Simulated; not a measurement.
# Band gap of Si (Cmcm, No. 63, 12 atoms in the cell; start mp-1095269; another form than the element's usual one) at several levels of theory

No measured value is used here.

| level (code) | value (eV) | cell (Å³/atom) |
|---|---|---|
| LDA | 0.38 (indirect) | 21.18 |
| PBEsol | 0.40 (indirect) | 21.56 |
| r²SCAN | … | 21.70 |
| PBE0 | 1.67 (indirect) | 21.56 |
| G0W0@PBEsol+SOC | 1.00 | 21.57 |

**Question.** Some entries are withheld; supply them.

**Answer.** 
- r²SCAN, value (eV): 0.70 (indirect)

Computed values are for a static lattice.  G0W0@PBEsol+SOC: spin–orbit coupling enters as the shift of the gap found with a semilocal functional. Values are at the level's own relaxed cell; PBE0 at the PBEsol cell; G0W0@PBEsol+SOC at the PBEsol cell. Cutoffs and k meshes differ between the levels. The program's density-functional and Hartree–Fock values are scalar-relativistic unless marked +SOC, with PAW data made under PBE.

A start named mp-… is a Materials Project structure, which need not be a measured phase.
